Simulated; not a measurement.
Functionals compared on the (332) surface of diamond in its 1x1 cell, relaxed from an ideal cut (the real face may reconstruct), outermost plane spacing 0.38 Å in the ideal cut (in the relaxation 4 C–C bonds broke), in the program (plane waves, PAW). The structure was relaxed with PBE; the other rows are single points on it, each with its references at the same level. Cutoff 420 eV (500 eV for r2SCAN).

Set-up: 62 atoms, 11.4 Å thick at the start; mesh 10x3x1; 0.025 eV smearing; dipole correction on; all atoms relaxed; start symmetry kept, larger cells not searched; no spin (no spin-polarised run to compare, though such a face may carry moments), no spin-orbit, no U. The slab shows no gap on its mesh. These notes are the PBE run's.

| functional | surface energy (J/m²) | work function of the top face (eV) | ionisation potential (eV) | rough cost of the single point |
|---|---|---|---|---|
| PBE | 6.55 | 5.75 | 6.90 | – |
| LDA | 7.53 | 6.05 | 7.19 | about 7 core-minutes (a rough figure) |
| PBEsol | 7.14 | 5.82 | 6.93 | around 8 core-minutes (rough) |
| RPBE | 6.15 | 5.63 | 6.78 | around 7 core-minutes (rough) |
| r2SCAN | 7.07 | 5.86 | 7.05 | roughly 11 core-minutes |

The program is a quantum-chemistry and plane-wave code.
